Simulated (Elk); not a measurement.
Short convergence ladders for Sn (R-3m, 2 atoms in the cell)

```
Sn
1.0
    0.00000     3.25423     3.25423
    3.25423     0.00000     3.25423
    3.25423     3.25423     0.00000
Sn
2
Direct
  0.00443   0.00443   0.00443
  0.25000   0.25000   0.25000
```

Base method: PBE, all-electron FP-LAPW, Elk's shipped species files, LAPW+lo basis in Elk.

Base settings: xctype = 20; rgkmax = 7.5; swidth = 0.000734986 Ha; ngridk = 3 3 3; gmaxvr = 16 1/bohr; nxoapwlo = 1; maxscl = 100.

**The density cutoff**

The mesh stays at the base's, so the ladder's end is converged at best in this setting alone.

Only quantities that move along the ladder and can be compared are tabulated.

```csv
gmaxvr,free energy less the last step's (meV/atom)
5.8 1/bohr,-0.58
6.5 1/bohr,1.10
7.1 1/bohr,1.08
8.2 1/bohr,1.12
9.1 1/bohr,0.81
11.5 1/bohr,0.52
16 1/bohr,0.00
```

Coarsest gmaxvr that holds the free energy within 1 meV/atom: not settled: the last two steps still differ by 0.52 meV/atom, over half the tolerance, so the ladder does not show it.

**The setting lmaxapw**

The mesh stays at the base's, so the ladder's end is converged at best in this setting alone.

Only quantities that move along the ladder and can be compared are tabulated.

```csv
lmaxapw,free energy less the last step's (meV/atom)
6,-31.62
7,-10.61
9,-0.38
10,-0.04
12,0.00
14,0.00
```

Coarsest lmaxapw that holds the free energy within 0.5 meV/atom of the last step, with all finer ones: 9; the step before is off by 11 meV/atom.

On the base run: the starting cell has typed, rounded lattice constants, without a prior relaxation at this level. Its lattice was rescaled by up to half a per cent. One atom was moved a little off its site on purpose. Values depend on the basis (sphere radii, cutoffs, local orbitals), which need not be converged. Without a gap this mesh is coarse (it stands for a supercell whose shortest vector is 14 Å).

Left out of this page: 2 runs of the series outside the window shown, repeating another row's setting, or not comparable.
